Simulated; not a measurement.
(Ga,In)As: Ga3InAs4

A 16-atom cell of (Ga,In)As started in the wurtzite structure, site fractions Ga 0.750, In 0.250, short-range order -0.11 among the nearest mixed sites of the first mixed sublattice (0 is random, a negative value favours unlike neighbours), space group Pmc2_1 at the end, an ordered arrangement that its symmetry holds.

The mixing enthalpy is taken against the end members in the wurtzite type (which need not be the stable form of GaAs and InAs), relaxed in the same cell and mesh.

Level of theory: PBE (plane waves to 420 eV, PAW). Scalar-relativistic, without spin–orbit coupling; PBE gaps are too small against experiment. Its k-point mesh 3×4×4, Fermi–Dirac width 0.01 eV.

* **volume per atom**: 25.08 Å³
* **As–Ga bonds (within 1.22 times the sum of covalent radii)**: 2.498 Å on average, from 2.479 to 2.519 (24)
* **As–In bonds (within 1.22 times the sum of covalent radii)**: 2.656 Å on average, from 2.651 to 2.661 (8)
* **mixing enthalpy per site of the mixed sublattice**: 18 meV
* **departure of the mean lattice parameter from Vegard's line**: under 0.15 %, inside the noise of the relaxations
* **PBE gap over the mesh and listed points off it**: closed or nearly so

```
CELL_PARAMETERS angstrom
      8.26692     0.00000     0.00000
      0.00000     7.14455     0.00000
      0.00000     0.00000     6.79512
ATOMIC_POSITIONS crystal
  In 0.00000 0.32915 0.00193
  Ga 0.50000 0.33422 0.99968
  Ga 0.25876 0.83588 0.00076
  Ga 0.74124 0.83588 0.00076
  Ga 0.25876 0.16412 0.50076
  Ga 0.74124 0.16412 0.50076
  Ga 0.50000 0.66578 0.49968
  In 0.00000 0.67085 0.50193
  As 0.00000 0.31317 0.39298
  As 0.50000 0.33832 0.37042
  As 0.26381 0.83951 0.36874
  As 0.73619 0.83951 0.36874
  As 0.26381 0.16049 0.86874
  As 0.73619 0.16049 0.86874
  As 0.50000 0.66168 0.87042
  As 0.00000 0.68683 0.89298
```
